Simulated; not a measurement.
The starting structures come from a database of crystals and need not be the phases stable at ambient conditions.

 Where the default PAW files enter, the runs use the earlier of the program's two default sets.

Crystal: CaI2 (P-3m1, CdI2 type, not sure to be the ambient phase, 3 atoms a cell, 39.3 Å³ an atom); both levels run on this one cell.

Complex bands along the normal of (001) by the program (plane waves, PAW, no spin-orbit coupling). r2SCAN gives a gap of 3.88 eV and a slowest mid-gap decay of 0.286 1/Å.

### Question
What does PBE give on the same cell, and what does that do to the current through 2 nm?

### Answer
Gap 3.42 eV, κ = 0.263 1/Å. The mid-gap transmission through 2 nm changes by exp(2 × 20 × (0.286 − 0.263)) = a factor of 2.5 against r2SCAN.

The program is an electronic-structure code.
